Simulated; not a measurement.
# By hand: energy of one form of InHO2 over another

This concerns the energy of one form of InHO2 over another. The value is E(A) − E(B), in meV per atom.

A: InHO2 (Pnnm), 8 atoms in the cell; symmetry holds each H midway between two O, whereas in B each H is bonded to one O and sits farther from the other. No phonons were computed, so A may be a saddle point for the protons and not a stable form of its own. This is a cell from a database of computed structures that this text hasn't matched to a measured one.
```xyz
8
Lattice="0.0000 0.0000 3.3284 4.5676 0.0000 0.0000 0.0000 5.3506 0.0000" Properties=species:S:1:pos:R:3 pbc="T T T"
In     2.2838     2.6753     1.6642
In     0.0000     0.0000     0.0000
H      2.2838     0.0000     1.6642
H      0.0000     2.6753     0.0000
O      1.2800     4.6571     1.6642
O      3.2876     0.6935     1.6642
O      3.5638     3.3688     0.0000
O      1.0038     1.9818     0.0000
```

B: InHO2 (Pmn2₁), 8 atoms in the cell; this is a cell from a database of computed structures that this text hasn't matched to a measured one.
```xyz
8
Lattice="3.3359 0.0000 0.0000 0.0000 4.6521 0.0000 0.0000 0.0000 5.3718" Properties=species:S:1:pos:R:3 pbc="T T T"
In     0.0000     3.3753     0.0037
In     1.6680     1.2768     2.6896
H      0.0000     3.7500     2.5744
H      1.6680     0.9020     5.2603
O      0.0000     2.4357     3.4247
O      1.6680     2.2164     0.7389
O      0.0000     4.5781     1.9581
O      1.6680     0.0740     4.6440
```

The program with PAW potentials; structures come from PBE relaxations, nuclei static, no net charge. The program runs with its default PAW set. Other levels take these structures. The lattices are those relaxed with PBE, so at other levels the solids can be strained, which adds to the spread. A dispersion term (D3(BJ), or D4 for r2SCAN) was computed beside these levels and is taken off wherever the name lacks it. Spin-orbit coupling is left out.

Total energies of the cells in eV, at zero smearing width. They compare only within one column; the weights balance every element.

```tsv
cell	atoms	weight	r2SCAN	r2SCAN+D4
A: InHO2 (Pnnm)	8	+1	-13531.86778	-13532.42016
B: InHO2 (Pmn2₁)	8	−1	-13532.00119	-13532.54420
```

r2SCAN: (-13531.86778) − (-13532.00119) = 0.133 eV; dividing by 8 atoms gives 17 meV/atom.

r2SCAN+D4: (-13532.42016) − (-13532.54420) = 0.124 eV; dividing by 8 atoms gives 16 meV/atom.

What follows from the r2SCAN value: Against the thermal energy at 300 K, k_BT = 25.9 meV, the difference of 16.7 meV per atom is 0.64 k_BT. This is the static cost of the structure with centred protons; whether A is a separate phase doesn't follow from it.
